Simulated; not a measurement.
The parent structure is KBr in the rock salt structure (space group Fm-3m, No. 225).

```xyz
2
Lattice="0.0000 3.2745 3.2745 3.2745 0.0000 3.2745 3.2745 3.2745 0.0000" Properties=species:S:1:pos:R:3 pbc="T T T"
K      0.0000     0.0000     0.0000
Br     3.2745     3.2745     3.2745
```

Cartesian axes are those of the cell as printed.

Method: Kohn–Sham DFT with the PBEsol functional, run with PAW and 420 eV plane waves, without spin-orbit coupling.

Before the change:

The band gap comes out as 4.34 eV. The shortest interatomic distance comes out as 3.275 Å.

Now apply this change: tensor shear ε_xy = +1.43 % (engineering shear γ = 0.0286); the atoms relax in the strained cell.

What happens to the energy relative to the base?

The energy increases by 0.5 meV/atom.

Predict the new stress.

The stress (xx, yy, zz, yz, xz, xy; compression positive) amounts to (0.01, 0.01, 0.00, 0.00, 0.00, -0.14) GPa.

What does the calculation give for the band gap after the change?

The band gap falls by 0.04 eV, from 4.34 eV to 4.30 eV.

What does the calculation give for the shortest interatomic distance after the change?

The shortest interatomic distance remains 3.275 Å.

No phonon test of stability was made.
